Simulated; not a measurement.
Output of an unnamed-code run (abridged):

```
WARN the atoms were moved onto the symmetric positions of the space group found under crystal.symmetry.tolerance 1.0e-5 (fractional …
WARN dft: RAYON_NUM_THREADS=1 ignored (pool sized by the plan → 1); use --threads N
Pseudopotentials: kind: paw
Pseudopotential: V, paw, valence charge 13
Pseudopotential: Br, paw, valence charge 7
Crystal: 6 atoms, lattice volume = 297.700 Å³
Basis set: ecut = 420 eV, 5815 PW (Γ), exchange–correlation on 54×54×320 points (8 copies of the dense FFT grid, shifted against one another)
Bands: 35, of which v1, the nominal top of the filled ones, is band 27 counted from 1 (26 counted from 0)
Symmetry: 12 space group operations
Space group: P-3m1 (ITA 164), of the structure as read, at distance tolerance 6.7e-5 Å
Magnetic group: BNS 164.85 (UNI 1315), of the structure as read, at distance tolerance 6.7e-5 Å
k-points: 5 of 25
PAW frozen core: V, regenerated for the run's functional, and the local potential with it
PAW frozen core: Br, regenerated for the run's functional, and the local potential with it
Initial density: superposition of atomic densities (neutral atoms: chi_scale 0, normalization atom)
Starting moments: Σ|m| = 4 μB on 2 of 6 sites
Initial wavefunctions: pseudopotential atomic-orbital guess
Eigensolver: davidson
Functional: x = pbesol(κ = 0.804, μ = 0.12345679012345678), c = pbesol(β = 0.046)
iter 1 solved again at ethr=2.71e-3 eV; its pass at ethr=3.10e-3 eV (dr2=1.46e0 eV) is discarded
SCF iter   1: F=—  HF=-16719.888222 eV  |F-HF|=—  |Δ(HF+E_count)|=         —  Δρ=3.55e-2 (↑3.55e-2 ↓1.85e-2)  dr2=1.48e0  dr2_m=1.76e0  M=6.000 μB ∫|m|=6.223 μB  β_m=0.30  ethr=2.71e-3  ⟨swp⟩=1.0  Hψ=2294  notcnv=0
Mixer restart at iter 1: flushing history
all-band conjugate gradients solve this SCF's bands
preconditioner: auto → Resta (q_TF=auto, 2.053 Å⁻¹)
spin=Collinear: Resta preconditioning applied to the charge; magnetization (m = ρ↑ − ρ↓) channel mixes plain (no charge-response kernel on spin).
SCF iter   2: F=—  HF=-16720.442758 eV  |F-HF|=—  |Δ(HF+E_count)|=   5.55e-1  Δρ=2.38e-2 (↑2.38e-2 ↓1.31e-2)  dr2=6.55e-1  dr2_m=8.12e-1  M=6.000 μB ∫|m|=6.237 μB  β_m=0.61  ethr=2.71e-3  ⟨swp⟩=2.1  Hψ=432  notcnv=0
SCF iter   3: F=—  HF=-16720.988271 eV  |F-HF|=—  |Δ(HF+E_count)|=   5.46e-1  Δρ=1.90e-3 (↑1.90e-3 ↓1.01e-3)  dr2=1.56e-2  dr2_m=3.67e-3  M=6.000 μB ∫|m|=6.331 μB  β_m=0.65  ethr=1.21e-3  ⟨swp⟩=3.4  Hψ=754  notcnv=0  defer=1
SCF iter   4: F=—  HF=-16720.996986 eV  |F-HF|=—  |Δ(HF+E_count)|=   8.72e-3  Δρ=7.17e-4 (↑7.17e-4 ↓4.15e-4)  dr2=2.20e-3  dr2_m=4.54e-4  M=6.000 μB ∫|m|=6.348 μB  β_m=0.76  ethr=2.90e-5  ⟨swp⟩=2.3  Hψ=670  notcnv=0  defer=3
SCF iter   5: F=—  HF=-16720.998323 eV  |F-HF|=—  |Δ(HF+E_count)|=   1.34e-3  Δρ=1.05e-4 (↑1.05e-4 ↓1.01e-4)  dr2=2.41e-4  dr2_m=4.02e-6  M=6.000 μB ∫|m|=6.361 μB  β_m=0.88  ethr=4.08e-6  ⟨swp⟩=2.4  Hψ=686  notcnv=0  defer=3
SCF iter   6: F=—  HF=-16720.998536 eV  |F-HF|=—  |Δ(HF+E_count)|=   2.13e-4  Δρ=9.31e-5 (↑9.31e-5 ↓3.72e-5)  dr2=7.16e-5  dr2_m=2.95e-6  M=6.000 μB ∫|m|=6.362 μB  β_m=0.84  ethr=4.47e-7  ⟨swp⟩=2.0  Hψ=501  notcnv=0  defer=4
SCF iter   7: F=—  HF=-16720.998546 eV  |F-HF|=—  |Δ(HF+E_count)|=   9.61e-6  Δρ=1.46e-5 (↑1.46e-5 ↓1.06e-5)  dr2=2.29e-6  dr2_m=2.02e-7  M=6.000 μB ∫|m|=6.363 μB  β_m=0.90  ethr=1.33e-7  ⟨swp⟩=2.1  Hψ=516  notcnv=0  defer=4
SCF iter   8: F=—  HF=-16720.998548 eV  |F-HF|=—  |Δ(HF+E_count)|=   2.58e-6  Δρ=1.02e-5 (↑1.02e-5 ↓4.03e-6)  dr2=6.86e-7  dr2_m=3.83e-8  M=6.000 μB ∫|m|=6.363 μB  β_m=0.90  ethr=4.24e-9  ⟨swp⟩=2.2  Hψ=552  notcnv=0  defer=4
SCF iter   9: F=—  HF=-16720.998548 eV  |F-HF|=—  |Δ(HF+E_count)|=   5.99e-8  Δρ=1.73e-6 (↑1.73e-6 ↓1.38e-6)  dr2=8.24e-8  dr2_m=6.16e-10  M=6.000 μB ∫|m|=6.363 μB  β_m=0.83  ethr=1.27e-9  ⟨swp⟩=2.3  Hψ=541  notcnv=0  defer=4
SCF iter  10: F=-16720.998548 eV  HF=-16720.998548 eV  |F-HF|=1.21e-9  |Δ(HF+E_count)|=   1.89e-9  Δρ=6.38e-7 (↑6.38e-7 ↓3.28e-7)  dr2=2.75e-9  dr2_m=2.01e-10  M=6.000 μB ∫|m|=6.363 μB  ethr=1.53e-10  ⟨swp⟩=6.4  Hψ=1350  notcnv=0
SCF 1 converged in 10 iterations: F = -16720.998548 eV  dr2 = 2.75e-9
SCF converged after 10 iterations
Magnetization: 6.0000 μB (30.0000 up, 24.0000 down)
Absolute magnetization: 6.3624 μB (∫|ρ↑−ρ↓|, with the PAW one-centre terms)
Spin contamination: 0.0424 ħ² per cell (⟨S²⟩ above its minimum at these occupations)
Per-site moments (μB) at R_I (Å): [(2.5641434918409476, 1.0963848970104793), (-0.02710178996100793, 1.0963956223577618), (-0.026665994805952695, 1.0963848970104793), (2.5641434918409485, 1.0963848970104793), (-0.026665994805952758, [...]
Free energy (F): -16720.998548 eV
Harris-Foulkes:  -16720.998548 eV  (|F-HF|=1.21e-9)
Internal energy: -16720.998521 eV  (E = F + TS)
E sigma→0 (E₀):  -16720.998534 eV
Entropy (-TS):   -0.000028 eV (-0.005 meV/atom)
Fermi energy:    1.725120 eV
--- Per-component energies (eV) ---
  E_band       = -868.440437
  E_kinetic    = 1199.163255
  E_local      = -24374.741464  (includes V_loc(G=0)·N_el)
  E_nonlocal   = 207.933295
  E_hartree    = 11645.460664
  E_xc         = -1299.367897
  E_vxc        = -737.514954  (∫ρ·V_xc dr)
  E_paw        = -10993.387614  (= ΣΔE_a)
  E_vpaw       = -454.202996  (= ΣTr[D̂ρ^β])
  E_aug_tail   = 0.000550  (compensation charges beyond the density's cutoff)
  E_ewald      = 6893.272251
  E_core_change = 0.668440  (= ΣΔE_core)
  E_smearing   = -0.000028  (= −TS)
  E_closure    = -0.000000  (closes the sum)
  Σ components = -16720.998548   (vs F -16720.998548, Δ=0.00e0)
--- Forces (eV/Å), atoms counted from 1 ---
  atom   1  V     -0.00000000     0.00000000     0.00478976
  atom   2  Br    -0.00000000    -0.00000000    -0.47447882
  atom   3  Br     0.00000000    -0.00000000     0.47254384
  atom   4  V      0.00000000     0.00000000    -0.00478976
  atom   5  Br     0.00000000     0.00000000    -0.47254384
  atom   6  Br     0.00000000     0.00000000     0.47447882
  max |Σ_I F_I| component: 3.85e-34 eV/Å
--- Stress (GPa, compression-positive) ---
       -1.672125       0.000000      -0.000000
        0.000000      -1.672125       0.000000
       -0.000000       0.000000      -1.508645
  P = ⅓ Tr σ = -1.6176 GPa (-16.176 kbar)
  The stress holds the Pulay correction. Without it, at fixed plane waves, as pw.x and ABINIT print it: P = -1.6289 GPa
--- Band table (eV; the first three rows and the last of 10) ---
  k-point 0 ↑: bands = ["-63.3601", "-63.3601", "-37.3760", "-37.3760", "-37.3535", "-37.3535", "-37.3535", "-37.3535", "-15.2849", "-15.2412", "-14.7131", "-14.6592", "-4.6758", "-4.3832", "-2.8985", "-2.8985", "-2.8835", "-2.8835", "-2.2995", [...]
  k-point 1 ↑: bands = ["-63.3597", "-63.3597", "-37.3748", "-37.3748", "-37.3602", "-37.3602", "-37.3551", "-37.3551", "-15.0996", "-15.0611", "-14.6541", "-14.6097", "-4.4119", "-4.2260", "-3.6524", "-3.5310", "-2.8845", "-2.8570", "-2.8539", [...]
  k-point 2 ↑: bands = ["-63.3592", "-63.3592", "-37.3730", "-37.3730", "-37.3707", "-37.3707", "-37.3576", "-37.3576", "-14.7407", "-14.7184", "-14.5805", "-14.5592", "-4.8132", "-4.7595", "-4.2332", "-4.0899", "-3.1960", "-2.9341", "-2.8547", [...]
  k-point 4 ↓: bands = ["-60.8127", "-60.8127", "-34.8470", "-34.8470", "-34.8427", "-34.8427", "-34.8329", "-34.8329", "-14.6147", "-14.6028", "-14.5789", "-14.5712", "-4.3894", "-4.3735", "-4.0016", "-3.8719", "-3.3236", "-3.3126", "-2.8976", [...]
```

The structure:

```xyz
6
Lattice="3.8350 0.0000 0.0000 -1.9175 3.3212 0.0000 0.0000 0.0000 23.3728" Properties=species:S:1:pos:R:3 pbc="T T T"
V      0.0000     0.0000     8.4704
Br     0.0000     2.2142     9.9408
Br     1.9175     1.1071     7.0000
V      0.0000     0.0000    14.9025
Br     0.0000     2.2142    16.3728
Br     1.9175     1.1071    13.4321
```
Moments meant for the start (each program seeds them in its own way; μB, in the order of the atoms V Br Br V Br Br): 2.0 0.0 0.0 2.0 0.0 0.0.

Q: What input produced this log?

A: Other spellings and defaults could give the same log, and not every line can be read from it. The input that was run (DFT, PBEsol, plane waves, default PAW files made with PBE):

Unnamed-code input:
```yaml
# VBr2
crystal:
  lattice:
    - [3.835031, 0.000000, 0.000000]
    - [-1.917515, 3.321234, 0.000000]
    - [0.000000, 0.000000, 23.372820]
  atoms:
    - { symbol: V, position_ang: [0.000000, 0.000000, 8.470403], spin: 2.0 }
    - { symbol: Br, position_ang: [-0.000002, 2.214157, 9.940811] }
    - { symbol: Br, position_ang: [1.917518, 1.107077, 6.999996] }
    - { symbol: V, position_ang: [0.000000, 0.000000, 14.902510], spin: 2.0 }
    - { symbol: Br, position_ang: [-0.000002, 2.214157, 16.372824] }
    - { symbol: Br, position_ang: [1.917518, 1.107077, 13.432103] }
basis:
  ecutwfc: 420.0 eV
kpoints:
  mp_grid:
    grid: [5, 5, 1]
hamiltonian:
  xc: pbesol
  pseudopotentials:
    kind: paw
magnetization:
  spin_polarized: true
scf:
  occupations:
    method: fermi_dirac
    width: 0.05 eV
output:
  forces: true
  eigenvalues: true
  stress: true
```

The starting cell comes from a database of computed structures (which also holds hypothetical and non-ambient phases and stackings), without a prior relaxation at this level. The slab is cut from that crystal, and its faces are unrelaxed. Its lattice was rescaled by up to half a per cent. The magnetic order is the one reached from the typed start; others were not searched systematically.

The unnamed code is a quantum-chemistry and plane-wave program.
